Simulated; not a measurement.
Take KF in the rock salt structure (space group Fm-3m, No. 225; a = 5.421 Å) as the base. Axes: x, y, z lie along the cube axes.

(Cell as relaxed with PBE.)

Levels (PAW): PBE (420 eV, spin-orbit coupling left out); r2SCAN (500 eV, no SOC).

Each level relaxes its own structure.

| base | PBE | r2SCAN |
|---|---|---|
| volume per atom | 19.91 Å³ | 18.80 Å³ |
| lattice parameter a | 5.421 Å | 5.318 Å |
| band gap | 5.96 eV | 6.91 eV |

Now apply this change: a pure shear with ε_yz = ε_zy = 0.0099, atoms relaxed at fixed cell.

```csv
quantity,PBE,r2SCAN
electron mass,0.55 mₑ (at Γ),[?]
"valence-band top at Γ (three highest levels, from the VBM)","0.00, -0.01, -0.02 eV",[?]
band gap,5.95 eV,[?]
"stress (xx, yy, zz, yz, xz, xy; compression positive)","(0.00, 0.00, 0.00, -0.27, 0.00, 0.00) GPa",[?]
gap character,direct at Γ,[?]
```

Q: Given the PBE results, estimate those of r2SCAN.

A: 
- electron mass, r2SCAN: 0.54 mₑ (at Γ)
- valence-band top at Γ (three highest levels, from the VBM), r2SCAN: 0.00, -0.01, -0.02 eV
- band gap, r2SCAN: 6.90 eV
- stress (xx, yy, zz, yz, xz, xy; compression positive), r2SCAN: (-0.01, 0.00, 0.00, -0.24, 0.00, 0.00) GPa
- gap character, r2SCAN: direct at Γ

PBE's band gap lies 0.95 eV below r2SCAN's; the two agree on the valence-band top at Γ and gap character. Neither level is exact; r2SCAN is the comparison here, not a measurement.

The cells carry an imposed strain or load. Masses are band curvatures over ±0.01 Å⁻¹ around the edge. No phonon test of stability was made. Labels are those of the standard path for the cell's own space group.
